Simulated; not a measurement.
# A computed series for GaAs: response to strain

The parent structure is GaAs in the zinc blende structure (space group F-43m, No. 216; a = 5.667 Å). Axes: x, y, z lie along the cube axes.

Strains are applied to the cell and any free atomic positions relax.

The values are results of r2SCAN (plane waves to 500 eV, PAW, scalar-relativistic without spin-orbit coupling), not measurements.

Notes on the quantities. energy relative to the base: free energy F.

```tsv
change	electron mass	band gap	energy relative to the base	shortest interatomic distance
base	0.051 mₑ (at Γ)	0.96 eV	0 meV/atom	2.454 Å
uniaxial strain ε_zz = +0.50 %	0.049 mₑ (at Γ)	0.91 eV	+0.2 meV/atom	2.458 Å
uniaxial strain ε_zz = +1.00 %	–	0.86 eV	+0.8 meV/atom	2.462 Å
uniaxial strain ε_zz = +1.50 %	0.047 mₑ along z, 0.044 mₑ across (at Γ)	0.81 eV	+1.8 meV/atom	2.466 Å
uniaxial strain ε_zz = +2.00 %	0.046 mₑ along z, 0.042 mₑ across (at Γ)	0.76 eV	+3.3 meV/atom	2.470 Å
uniaxial strain ε_zz = +2.50 %	___	___	___	___
uniaxial strain ε_zz = +3.00 %	0.043 mₑ along z, 0.037 mₑ across (at Γ)	0.66 eV	+7.3 meV/atom	2.479 Å
```

### Question
What belongs in the blanks?

### Answer

- uniaxial strain ε_zz = +2.50 %, electron mass: 0.045 mₑ along z, 0.040 mₑ across (at Γ)
- uniaxial strain ε_zz = +2.50 %, band gap: 0.71 eV
- uniaxial strain ε_zz = +2.50 %, energy relative to the base: +5.1 meV/atom
- uniaxial strain ε_zz = +2.50 %, shortest interatomic distance: 2.474 Å

Effective masses come from finite differences of ±0.01 Å⁻¹. Whether these cells are dynamically stable was not tested.

The program is a quantum-chemistry and plane-wave code.
